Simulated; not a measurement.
Take NiPbO3 (space group R3c, No. 161; a = 5.390 Å, c = 13.001 Å (hexagonal axes); non-magnetic; a cell from a computed database, its experimental status unchecked) as the base.

Calculations: DFT with PBEsol, PAW potentials and a 420 eV plane-wave cutoff, no SOC.

For the base:

The pressure is 0.0 GPa and the band gap is zero.

It is then changed as follows: the cell is scaled by 1.0101 in all directions, atoms relaxed at fixed cell.

**Question.** How does this affect the energy relative to the base?

**Answer.** The energy grows by 4.7 meV/atom.

**Question.** What does the calculation give for the pressure after the change?

**Answer.** The pressure (mean of the normal stresses, compression positive) goes from zero to -4.4 GPa.

**Question.** Estimate the effect on the largest internal atomic displacement.

**Answer.** The largest internal atomic displacement amounts to 0.044 Å.

**Question.** How does this affect the band gap?

**Answer.** The band gap is still zero.

The cells carry an imposed strain or load. Whether these cells are dynamically stable was not tested. Starting moments died away, wholly or in part, for the base; another magnetic solution may exist. No Hubbard U is applied and the magnetic state is the run's own (NiPbO3 not spin-polarised; NiPbO3 non-magnetic); small cells can't hold the antiferromagnetic order that many such compounds have, so gaps and moments can be off. All final runs are without spin polarisation.
